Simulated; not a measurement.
# Co, response to strain

The parent structure is Co in the hcp (Mg type) structure (space group P6_3/mmc, No. 194; ferromagnetic; relaxed with 0.1 eV smearing).

```yaml
crystal:
  lattice:
    - [2.49355, 0.00000, 0.00000]
    - [-1.24677, 2.15948, 0.00000]
    - [0.00000, 0.00000, 4.03682]
  atoms:
    - { symbol: Co, position: [0.33333, 0.66667, 0.75000] }
    - { symbol: Co, position: [0.66667, 0.33333, 0.25000] }
```

Cartesian axes are those of the cell as printed.

Strains are applied to the cell and any free atomic positions relax; under biaxial strain the out-of-plane vector relaxes too; under stress the whole cell relaxes.

Calculations: unnamed code, PBE, PAW, cutoff 420 eV, spin-orbit coupling left out.

Notes on the quantities. pressure: mean of the normal stresses, compression positive.

```tsv
variant	largest site moment	pressure	shortest interatomic distance	space group
base	1.69 μB	0.0 GPa	2.479 Å	P6_3/mmc (No. 194)
biaxial strain +1.66 %, plane normal [001], relaxed out of plane	1.70 μB	-4.6 GPa	2.478 Å	P6_3/mmc (No. 194)
biaxial strain +1.91 %, plane normal [001], relaxed out of plane	1.70 μB	-5.2 GPa	2.478 Å	P6_3/mmc (No. 194)
uniaxial strain ε_yy = −4.00 %	1.65 μB	9.9 GPa	2.419 Å	Cmcm (No. 63)
uniaxial strain ε_yy = −2.00 %	1.67 μB	4.6 GPa	2.456 Å	Cmcm (No. 63)
tensor shear ε_xy = +0.27 %	1.69 μB	0.0 GPa	2.478 Å	P2_1/m (No. 11)
tensor shear ε_xy = +0.62 %	1.69 μB	0.0 GPa	2.477 Å	P2_1/m (No. 11)
uniaxial stress, 1 GPa compression along x	1.69 μB	–	2.479 Å	Cmcm (No. 63)
```

The magnetic state is the one reached from the starting moments; the real material's order can differ, and small cells can't hold many antiferromagnetic ones. Beyond what the load breaks, stability against distortions was not tested.
